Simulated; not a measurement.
**Effect of Sn → C on SnSe2**

Base system: SnSe2 in the CdI2 type structure (space group P-3m1, No. 164; a = 3.8258 Å, c = 6.2309 Å; layered, stacked along the Cartesian z axis).

One thing is altered: full substitution Sn → C, then cell and atoms are relaxed.

Calculations: r2SCAN+rVV10, without spin-orbit coupling. Γ-centred 17×17×8 mesh, Fermi–Dirac width 0.05 eV, for the changed cell.

```csv
quantity,base,changed,shift
volume per atom,26.33 Å³,16.78 Å³,-9.55 Å³
density,5.82 g/cm³,5.61 g/cm³,-0.21 g/cm³
lattice parameter a,382.6 pm,308.6 pm,-73.94 pm
c/a ratio,1.629,1.976,+0.3478
space group,P-3m1 (No. 164),P-3m1 (No. 164),–
shortest interatomic distance,271.3 pm,225.0 pm,-46.3 pm
band gap,0.94 eV,zero,–
```

Final structure:

```xyz
3
Lattice="3.0865 0.0000 0.0000 -1.5432 2.6729 0.0000 0.0000 0.0000 6.1000" Properties=species:S:1:pos:R:3 pbc="T T T"
C      0.0000     0.0000     0.0000
Se     0.0000     1.7820     1.3743
Se     1.5432     0.8910     4.7258
```

Cost of the whole job for the changed cell (relaxation, final SCF and bands): very roughly 4 core-minutes.

Stability against distortions was not tested. As relaxed here, CSe2 is a hypothetical phase, not in the database extracts checked. The final runs are not spin-polarised. On relaxing, CSe2 kept the parent's space group and the sixfold coordination of the substituted site, but its cell changed shape markedly (see c/a).
